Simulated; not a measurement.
A structure of Pb 3C slid on a slip plane off equilibrium:

```yaml
crystal:
  lattice:
    - [3.56355, 0.00000, 0.00000]
    - [-1.78178, 3.08613, 0.00000]
    - [0.00000, 3.08613, 26.18665]
  atoms:
    - { symbol: Pb, position: [0.00000, 0.00000, 0.00000] }
    - { symbol: Pb, position: [0.27778, 0.55556, 0.11111] }
    - { symbol: Pb, position: [0.55556, 0.11111, 0.22222] }
    - { symbol: Pb, position: [0.83333, 0.66667, 0.33333] }
    - { symbol: Pb, position: [0.11111, 0.22222, 0.44444] }
    - { symbol: Pb, position: [0.38889, 0.77778, 0.55556] }
    - { symbol: Pb, position: [0.66667, 0.33333, 0.66667] }
    - { symbol: Pb, position: [0.94444, 0.88889, 0.77778] }
    - { symbol: Pb, position: [0.22222, 0.44445, 0.88889] }
```

The numbers are results of PBE (plane waves to 420 eV, PAW), not measurements. Spin–orbit coupling is left out. Its k-point mesh 27×27×5, Fermi–Dirac width 0.1 eV.

Problem. What forces act on the atoms (eV/Å, in the order given)?

Solution. 
```tsv
atom	Fx	Fy	Fz
Pb1	0.000	-0.238	0.525
Pb2	0.000	-0.012	-0.006
Pb3	0.000	0.012	-0.017
Pb4	0.000	-0.004	0.005
Pb5	0.000	0.000	0.000
Pb6	0.000	0.004	-0.005
Pb7	0.000	-0.012	0.017
Pb8	0.000	0.012	0.006
Pb9	0.000	0.238	-0.525
```
